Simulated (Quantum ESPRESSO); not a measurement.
## How a calculation on PdS2 (Pbca, 12 atoms in the cell) responds to its settings

```
PdS2
1.0
    5.41632     0.00000     0.00000
    0.00000     5.49667     0.00000
    0.00000     0.00000     7.47075
S Pd
8 4
Direct
  0.10700   0.11200   0.42500
  0.39300   0.88800   0.92500
  0.60700   0.38800   0.57500
  0.89300   0.61200   0.07500
  0.89300   0.88800   0.57500
  0.60700   0.11200   0.07500
  0.39300   0.61200   0.42500
  0.10700   0.38800   0.92500
  0.00000   0.00000   0.00000
  0.50000   0.00000   0.50000
  0.50000   0.50000   0.00000
  0.00000   0.50000   0.50000
```

Base run A: LDA (PW92), PseudoDojo standard norm-conserving (LDA) pseudopotentials (Quantum ESPRESSO), self-consistent single point.

Its settings: ecutwfc = 85 Ry; occupations = smearing; smearing = marzari-vanderbilt; degauss = 0.019992 Ry; potentials = {S: S.upf, Pd: Pd.upf}; K_POINTS = automatic 3 3 2 1 1 1; conv_thr = 1e-10 Ry; mixing_beta = 0.5.

The starting cell comes from a database of published, mostly measured structures (it also holds non-ambient and calculated ones), without a prior relaxation at this level. Its lattice was rescaled by a random factor within 2.5 % of one. The shifted mesh does not hold Γ, so a gap read on it misses any band edge there.

ΔF is the free energy per atom less that of run A. 

| run | change | ΔF (meV/atom) | pressure (GPa) | largest force (eV/Å) | gap on the mesh (eV) | iterations |
|---|---|---|---|---|---|---|
| A | base | 0.00 | 2.18 | 0.999 | 0.550 | 13 |
| B | nosym: default → true | 0.00 | 2.18 | 0.999 | 0.550 | 15 |
| C | nosym: default → true; noinv: default → true | 0.00 | 2.18 | 0.999 | 0.550 | 15 |
| D | force_symmorphic: default → true | 0.00 | 2.18 | 0.999 | 0.550 | 15 |
| E | use_all_frac: default → true | 0.00 | 2.18 | 0.999 | 0.550 | 13 |

Runs B, C, D, E gave the same state as A (within 1 meV/atom).
